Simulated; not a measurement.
Starting geometry of a relaxation of a model of amorphous silicon carbide (Si24C40), as a machine-learned potential (CHGNet) and a short ab initio anneal left it, thermal displacements included (the thermostat lags, so the frame can be far hotter than the set 300 K). It is a model cell: composition and starting density were chosen by hand, and all elements were melted together.

```
C5Si3
1.0
    8.85182     0.00000     0.00000
    0.00000     8.85182     0.00000
    0.00000     0.00000     8.85182
Si C
24 40
Direct
  0.78558   0.26779   0.70309
  0.89600   0.63998   0.17931
  0.21114   0.54726   0.89388
  0.96625   0.52367   0.86536
  0.54541   0.18671   0.41405
  0.29164   0.65362   0.36642
  0.28149   0.28064   0.02889
  0.43255   0.90638   0.32657
  0.16731   0.91980   0.85616
  0.84334   0.46839   0.46956
  0.72290   0.95623   0.87265
  0.11217   0.30217   0.50365
  0.04040   0.41536   0.20142
  0.66018   0.68536   0.18549
  0.44276   0.81452   0.88524
  0.59019   0.71423   0.57469
  0.38771   0.28916   0.71162
  0.27373   0.07063   0.49553
  0.64980   0.40031   0.29532
  0.79399   0.28461   0.10617
  0.06019   0.13164   0.79511
  0.27720   0.74879   0.62311
  0.81226   0.91995   0.40592
  0.57415   0.44620   0.94977
  0.89823   0.26744   0.50281
  0.09224   0.85757   0.27023
  0.07985   0.21149   0.98640
  0.51824   0.50427   0.15126
  0.41190   0.60731   0.55056
  0.87405   0.04131   0.74378
  0.72547   0.59883   0.72975
  0.96115   0.77822   0.33056
  0.82036   0.47997   0.67824
  0.67837   0.13113   0.00057
  0.51487   0.88877   0.65540
  0.54209   0.09426   0.09460
  0.58633   0.20086   0.64687
  0.20659   0.18342   0.65442
  0.62780   0.02200   0.66401
  0.27037   0.39387   0.19591
  0.07531   0.11174   0.13349
  0.35687   0.46833   0.59598
  0.99690   0.68003   0.99183
  0.98635   0.64564   0.42378
  0.19290   0.48162   0.57427
  0.61836   0.79355   0.36598
  0.66928   0.61213   0.86764
  0.27728   0.72107   0.82816
  0.02321   0.84395   0.01198
  0.35278   0.99429   0.91427
  0.37485   0.40419   0.87723
  0.38649   0.89718   0.54702
  0.39192   0.09666   0.02614
  0.55550   0.06248   0.25607
  0.64380   0.77066   0.94356
  0.12397   0.63824   0.52746
  0.96046   0.20705   0.24898
  0.79363   0.98157   0.62846
  0.97526   0.35002   0.00974
  0.04424   0.95596   0.14322
  0.37058   0.51915   0.22109
  0.87600   0.15953   0.37065
  0.24026   0.83707   0.28158
  0.67578   0.27030   0.89060
```

Method: PBE, scalar-relativistic without spin-orbit coupling (plane waves to 420 eV, PAW). Sampling: one k-point at (1/4, 1/4, 1/4); Fermi-Dirac width 0.05 eV; no spin polarisation. One k-point is coarse where levels lie close to the Fermi energy, as here: forces can move by some tenths of an eV/Å on a denser mesh. The cell may change its volume, not its shape.

Neighbours within Si-Si 2.66 Å, Si-C 2.22 Å, C-C 1.76 Å count as bonded.

Task: What does the relaxation do?

Result: The energy falls by 190 meV/atom in 15 steps, and the largest force component goes from 4.27 to 0.025 eV/Å. The run converged. The volume changes by +2.2 %, to 708.5 Å³ (the energy change holds a step of up to some meV/atom where a fresh plane-wave basis is taken at the new cell). Stress components of up to 1.8 GPa stay. Mean coordination at one set of cut-offs (metal atoms count anions alone where O, N, F or Cl are present): Si 4.29 to 4.38, C 3.48 to 3.52. A later run seeded with moments kept them.

Task: How do the atoms move (Å, apart from the cell's own change and a common shift)?

Result: 
```
atom     dx     dy     dz
----  -----  -----  -----
Si3    0.09  -0.24  -0.83
C50   -0.08  -0.27   0.35
Si18   0.12   0.42  -0.03
Si9    0.04  -0.38   0.16
C56    0.16  -0.22  -0.31
C41   -0.35  -0.17  -0.07
Si12  -0.09  -0.09   0.35
C54   -0.30   0.22   0.03
Si21   0.12  -0.34  -0.02
Si15   0.09   0.10  -0.32
Si5   -0.12   0.30   0.07
C48    0.00  -0.02  -0.32
C64    0.01   0.21   0.24
Si22   0.02   0.04  -0.30
Si11  -0.04   0.30   0.05
C43   -0.17  -0.02   0.25
Si14  -0.15   0.20  -0.16
C52   -0.07   0.27  -0.08
C29    0.15  -0.04  -0.25
C57    0.21  -0.19   0.02
C47   -0.11   0.24   0.06
C44    0.01  -0.01   0.27
C38    0.12   0.04   0.23
C46    0.12   0.21  -0.09
C33   -0.05   0.11   0.22
C49    0.14  -0.21   0.05
Si2    0.00  -0.12   0.22
Si10   0.05   0.14   0.20
Si6    0.06  -0.20  -0.14
Si13   0.10  -0.20   0.03
C34   -0.10   0.16   0.13
Si1   -0.20   0.06   0.08
C62    0.19  -0.10   0.08
C40   -0.09   0.02  -0.20
Si7   -0.04  -0.18  -0.11
C31   -0.18   0.12  -0.02
C32    0.06  -0.01   0.21
C28    0.07   0.17   0.10
C27   -0.08  -0.19   0.00
C63    0.12  -0.16   0.01
Si16   0.12   0.02  -0.15
C55   -0.09   0.15   0.08
Si24  -0.11   0.13   0.08
C61   -0.06  -0.14  -0.11
C60    0.04  -0.18  -0.03
C37   -0.02  -0.13  -0.12
Si4    0.07  -0.12   0.11
Si19   0.12   0.12  -0.01
Si23   0.04   0.14   0.09
Si17   0.15   0.01  -0.08
C30   -0.01   0.15  -0.03
C42    0.02  -0.02  -0.15
C36   -0.06   0.11   0.10
C39   -0.04  -0.03   0.12
C35   -0.06   0.08  -0.05
C59    0.07  -0.08  -0.02
Si20   0.03   0.04  -0.09
C26    0.06  -0.05   0.07
C51   -0.02  -0.09   0.04
Si8    0.04   0.07   0.05
C58   -0.09   0.00  -0.02
C53    0.00  -0.09   0.00
C45    0.01  -0.05  -0.04
C25    0.00  -0.01   0.02
```
